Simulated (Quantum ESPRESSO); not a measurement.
**Refining one setting for V5Ge3 (I4/mcm, 16 atoms in the cell)**

```xyz
16
Lattice="-4.8741 4.8741 2.4702 4.8741 -4.8741 2.4702 4.8741 4.8741 -2.4702" Properties=species:S:1:pos:R:3 pbc="T T T"
V      2.2283     0.7298     0.0000
V      2.6457     4.1442     2.4702
V      4.1442    -2.6457     2.4702
V      0.7298     7.5198     0.0000
V      2.2283    -0.7298     2.4702
V      2.6457     5.6039     0.0000
V      4.1442     2.6457     0.0000
V      0.7298     2.2283     2.4702
V      0.0000     4.8741     1.2351
V      4.8741     0.0000     1.2351
Ge     6.4960     1.6220     0.0000
Ge    -1.6220     3.2521     2.4702
Ge     3.2521     1.6220     2.4702
Ge     1.6220     3.2521     0.0000
Ge     0.0000     0.0000     3.7053
Ge     0.0000     0.0000     1.2351
```

Method: LDA (PZ), GBRV 1.5 ultrasoft (LDA) pseudopotentials (plane waves; Quantum ESPRESSO 7.5).

The starting cell comes from a database of computed structures (which also holds hypothetical and non-ambient phases and stackings), without a prior relaxation at this level. Its lattice was rescaled by a random factor within 2.5 % of one. Spin polarisation is off. In the base run, with a pressure of about -19 GPa the cell is away from its equilibrium volume at this level.

Held fixed: ecutwfc = 50 Ry; ecutrho = 400 Ry; occupations = smearing; smearing = methfessel-paxton; degauss = 0.0073499 Ry; potentials = {V: v_lda_v1.4.uspp.F.UPF, Ge: ge_lda_v1.4.uspp.F.UPF}; conv_thr = 1e-10 Ry; mixing_beta = 0.5.

ΔF is the free energy per atom less that of the last row (automatic 4 4 4 1 1 1).

```json
[
 {"K_POINTS": "automatic 1 1 1 1 1 1", "ΔF (meV/atom)": "56.9", "pressure (GPa)": "-18.61", "largest force (eV/Å)": "3.938", "k-points": "1", "plane waves": "9442"},
 {"K_POINTS": "automatic 2 2 2 1 1 1", "ΔF (meV/atom)": "3.2", "pressure (GPa)": "-18.86", "largest force (eV/Å)": "0.243", "k-points": "3", "plane waves": "9487"},
 {"K_POINTS": "automatic 3 3 3 1 1 1", "ΔF (meV/atom)": "-7.2", "pressure (GPa)": "-19.06", "largest force (eV/Å)": "0.225", "k-points": "6", "plane waves": "9499"},
 {"K_POINTS": "automatic 4 4 4 1 1 1", "ΔF (meV/atom)": "0.00", "pressure (GPa)": "-18.97", "largest force (eV/Å)": "0.251", "k-points": "11", "plane waves": "9491"}
]
```

Energy within 10 meV/atom of the last row: from K_POINTS = automatic 2 2 2 1 1 1 on; the one before it is off by 57 meV/atom.

Largest force within 0.02 eV/Å of the last row: only the last setting itself: the one before it still differs by 0.026 eV/Å, so the series does not show convergence to this tolerance.
